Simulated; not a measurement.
Surface energy of the (211) surface of rock-salt TiC in its 1x1 cell (cut with top plane C + Ti, bottom plane C + Ti), outermost plane spacing 0.88 Å in the ideal cut, worked from total energies, which count from the potentials' own zero.

These are PBE (plane waves to 420 eV, PAW) values and carry that method's errors.

Set-up: 24 atoms, C12Ti12, 9.7 Å thick at the start (thin: gaps and levels are the slab's own); mesh 12x5x1; 0.1 eV smearing; dipole correction on; all atoms relaxed; symmetry of the start imposed; no spin, no spin-orbit, no U.

```tsv
quantity	value
slab, C12Ti12	-33015.5069 eV
bulk cell, CTi, on the slab's in-plane mesh	-2752.2723 eV
area of one face	22.995 Å²
```

Task: What surface energy follows, as the mean over the slab's two faces?

Result: the slab holds N = 12 bulk cells, so E(slab) − N·E(bulk) = 11.760 eV. Divided by 2A = 45.99 Å² this is 255.7 meV/Å², and with 1 eV/Å² = 16.02 J/m², γ = 4.10 J/m².
